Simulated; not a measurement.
# Effect of tensor shear ε_xz = +1.00 % on TiO2

Take TiO2 in the anatase structure (space group I4_1/amd, No. 141; a = 3.7698 Å, c = 9.5517 Å) as the base. Axes: x, y, z lie along a, b, c of the conventional cell.

It is then changed as follows: tensor shear ε_xz = +1.00 % (engineering shear γ = 0.0200), atoms relaxed at fixed cell.

Method: PBEsol (PAW; 420 eV plane waves; scalar-relativistic without spin-orbit coupling). k-mesh 12×12×12 (Γ-centred); smearing 0.05 eV (Fermi–Dirac).

The volume per atom stays 11.31 Å³ and the shortest interatomic distance decreases by 0.003 Å, from 1.928 Å to 1.925 Å. The energy goes up by 0.7 meV/atom and the pressure (mean of the normal stresses, compression positive) stays essentially unchanged (0.0 kbar against -0.3 kbar). The band gap stays 2.11 eV and the gap character is indirect, L₂–Γ (13 % along) → Γ. The largest internal atomic displacement comes out as 0.028 Å and the stress (xx, yy, zz, yz, xz, xy; compression positive) comes out as (0.02, -0.11, 0.01, 0.00, -0.93, 0.00) GPa.

Final structure:

```xyz
6
Lattice="-1.8371 1.8849 4.7570 1.9327 -1.8849 4.7947 1.8371 1.8849 -4.7570" Properties=species:S:1:pos:R:3 pbc="T T T"
Ti     0.0480     1.8849     2.3879
Ti    -0.0241     0.0000     0.0000
O     -0.0244     1.8849     0.4062
O      0.0886     0.0000     7.5703
O      0.0482     0.0000     1.9817
O      0.0308     1.8849     4.3693
```

Cost of the whole job for the changed cell (relaxation, final SCF and bands): around 7 core-minutes (rough).

The cells carry an imposed strain or load. No phonon test of stability was made. All final runs are without spin polarisation. k-point labels follow each cell's own Brillouin zone.
